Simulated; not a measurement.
System: Sr vacancy in tetragonal SrTiO3 (charge state -2). Method: HSE06, atoms relaxed with HSE06 at the PBE lattice, PAW (plane waves to 420 eV).

80-site cell at the relaxed PBE lattice, a 2×2×2 k-point mesh shifted by half a step, smearing 0.01 eV, spin-restricted, no finite-size correction. No zero-point or tunnelling terms. The charge state is imposed; whether it is stable for some Fermi level was not computed. Forms of the defect that were not tried may lie lower.

Relaxed starting cell (atoms counted from 1):

```
CELL_PARAMETERS angstrom
     11.11060     0.00000     0.00000
      0.00000    11.11060     0.00000
      0.00000     0.00000     7.89363
ATOMIC_POSITIONS crystal
  Sr 0.25031 0.50403 0.24303
  Sr 0.75133 0.00406 0.24303
  Sr 0.75005 0.50371 0.24403
  Sr 0.00178 0.25214 0.24154
  Sr 0.00246 0.75719 0.24263
  Sr 0.49743 0.25258 0.24249
  Sr 0.49739 0.75780 0.24326
  Ti 0.00494 0.00711 0.99144
  Ti 0.00117 0.50588 0.99242
  Ti 0.49545 0.00758 0.99233
  Ti 0.49897 0.50552 0.99215
  Ti 0.25011 0.25391 0.99069
  Ti 0.25070 0.76168 0.99309
  Ti 0.74986 0.25380 0.99197
  Ti 0.75020 0.75631 0.99309
  O  0.24232 0.25551 0.25613
  O  0.24352 0.74114 0.25578
  O  0.74208 0.24497 0.25624
  O  0.74091 0.74476 0.25605
  O  0.99884 0.99906 0.25593
  O  0.00838 0.49612 0.25602
  O  0.51282 0.99866 0.25612
  O  0.50799 0.49762 0.25611
  O  0.12090 0.36808 0.99702
  O  0.11838 0.86508 0.99144
  O  0.62058 0.36518 0.99896
  O  0.62250 0.86521 0.99794
  O  0.12426 0.12257 0.98623
  O  0.12777 0.61645 0.99668
  O  0.63004 0.11564 0.99654
  O  0.62915 0.61475 0.99556
  O  0.37018 0.37634 0.01377
  O  0.37547 0.87149 0.00243
  O  0.86999 0.37388 0.01424
  O  0.87004 0.87303 0.01351
  O  0.38374 0.13044 0.00099
  O  0.38015 0.62444 0.01153
  O  0.87840 0.12460 0.01073
  O  0.87943 0.62369 0.01429
  Sr 0.00022 0.25379 0.74332
  Sr 0.00050 0.75470 0.74357
  Sr 0.49918 0.25319 0.74158
  Sr 0.49914 0.75544 0.74508
  Sr 0.25025 0.00550 0.74050
  Sr 0.24992 0.50475 0.74273
  Sr 0.74985 0.00385 0.74359
  Sr 0.74968 0.50366 0.74340
  Ti 0.24939 0.25296 0.48520
  Ti 0.24988 0.76079 0.48744
  Ti 0.74994 0.25358 0.49150
  Ti 0.74948 0.75594 0.49229
  Ti 0.00413 0.00621 0.48619
  Ti 0.00127 0.50530 0.49161
  Ti 0.49591 0.00694 0.48737
  Ti 0.49870 0.50560 0.49194
  O  0.99105 0.99518 0.75748
  O  0.99089 0.49658 0.75608
  O  0.49460 0.99615 0.75703
  O  0.49237 0.49538 0.75599
  O  0.25757 0.25082 0.75776
  O  0.25643 0.74646 0.75690
  O  0.75722 0.24834 0.75620
  O  0.75844 0.74593 0.75577
  O  0.37658 0.12356 0.50722
  O  0.37249 0.61796 0.49802
  O  0.87173 0.11708 0.50017
  O  0.87149 0.61564 0.49615
  O  0.37806 0.36906 0.49636
  O  0.38071 0.86628 0.50382
  O  0.87817 0.36615 0.49530
  O  0.87769 0.86595 0.49565
  O  0.11891 0.12812 0.51881
  O  0.12055 0.62424 0.51215
  O  0.62246 0.12344 0.51363
  O  0.62126 0.62314 0.51423
  O  0.12865 0.37514 0.51378
  O  0.12530 0.87220 0.51651
  O  0.62915 0.37357 0.51108
  O  0.62919 0.87313 0.51173
```
Cell charge -2.

End state 1 differs by these moves (Å; atoms that move under 0.08 Å are left out):

| atom | element | Δx | Δy | Δz |
|---|---|---|---|---|
| 4 | Sr | 2.73 | -2.72 | 0.01 |
| 8 | Ti | -0.06 | 0.05 | 0.01 |
| 16 | O | 0.10 | -0.07 | 0.00 |
| 20 | O | 0.09 | -0.08 | 0.00 |
| 21 | O | -0.01 | 0.11 | 0.00 |
| 24 | O | 0.06 | 0.05 | -0.09 |
| 28 | O | 0.08 | -0.08 | 0.04 |
| 33 | O | -0.05 | 0.03 | 0.09 |
| 34 | O | -0.04 | 0.08 | -0.11 |
| 36 | O | -0.04 | -0.08 | 0.10 |
| 38 | O | -0.04 | -0.03 | -0.07 |
| 64 | O | -0.05 | -0.08 | -0.09 |
| 70 | O | -0.05 | 0.09 | 0.09 |
| 72 | O | 0.07 | -0.06 | -0.02 |

Question: What forward and backward barriers to end state 1 does HSE06, atoms relaxed with HSE06 at the PBE lattice, PAW give?

Answer: forward 3.23 eV, backward 3.23 eV; at the saddle point atom 4 has neighbours O at 2.29, 2 O at 2.32, O at 2.34; Ti at 2.96 Å. The saddle point's order was not checked.
